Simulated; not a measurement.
Results of PBE-D3(BJ) (PAW) for Al4C3 (R-3m, No. 166).

Numerical settings: plane-wave cutoff 500 eV, scalar-relativistic PAW data made under PBE.

Computed at the level's own relaxed cell.

Problem. What does this level give for the volume per atom, equilibrium lattice constant a and lattice parameter c?

Solution. 
volume per atom: 11.38 Å³/atom
equilibrium lattice constant a: 3.328 Å
lattice parameter c: 24.906 Å

Static lattice: no zero-point or thermal effects.

It cost around 120 core-seconds (rough) of CPU time.
